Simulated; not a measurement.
Take ZrC in the rock salt structure (space group Fm-3m, No. 225; a = 4.7088 Å; relaxed with 0.1 eV smearing) as the base. Axes: x, y, z lie along the cube axes.

Method: PBE (PAW; 420 eV plane waves; no spin-orbit coupling).

Before the change:

```
Item       Result
--------  -------
Pressure  0.0 GPa
```

Modification: biaxial strain +1.50 %, plane normal [001], relaxed out of plane (Cartesian); in-plane vectors clamped, the third vector and the atoms free.

Question: What happens to the pressure?

Answer: The pressure (mean of the normal stresses, compression positive) goes from zero to -4.7 GPa.

Question: Estimate the effect on the ratio −ε⊥/ε∥.

Answer: The ratio −ε⊥/ε∥ is 0.44.

Whether these cells are dynamically stable was not tested. The final runs are not spin-polarised.
